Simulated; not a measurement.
Take ZnF2 in the rutile structure (space group P4_2/mnm, No. 136) as the base.

```xyz
6
Lattice="4.7173 0.0000 0.0000 0.0000 4.7173 0.0000 0.0000 0.0000 3.1285" Properties=species:S:1:pos:R:3 pbc="T T T"
Zn     0.0000     0.0000     0.0000
Zn     2.3587     2.3587     1.5643
F      1.4333     1.4333     0.0000
F      3.7919     0.9254     1.5643
F      0.9254     3.7919     1.5643
F      3.2841     3.2841     0.0000
```

Cartesian axes are those of the cell as printed.

Level of theory: DFT with PBEsol, PAW potentials and a 420 eV plane-wave cutoff, no spin-orbit coupling.

For the base:

The band gap is 3.45 eV and the electron mass is 0.40 mₑ along c, 0.44 mₑ across (at Γ). The pressure is 0.00 GPa and the shortest interatomic distance comes out as 2.027 Å.

It is then changed as follows: the cell is compressed by 1.80 % along x with no lateral relaxation; the atoms relax in the strained cell.

Problem. How does this affect the band gap?

Solution. The band gap stays 3.45 eV.

Problem. Estimate the effect on the electron mass.

Solution. The electron mass changes from 0.40 mₑ along c, 0.44 mₑ across (at Γ) to 0.40 mₑ along z, 0.44 mₑ across (at Γ).

Problem. What does the calculation give for the pressure after the change?

Solution. The pressure (mean of the normal stresses, compression positive) goes from zero to 1.94 GPa.

Problem. How does this affect the shortest interatomic distance?

Solution. The shortest interatomic distance shrinks by 0.020 Å, from 2.027 Å to 2.007 Å.

Masses are band curvatures over ±0.01 Å⁻¹ around the edge. No phonon test of stability was made.
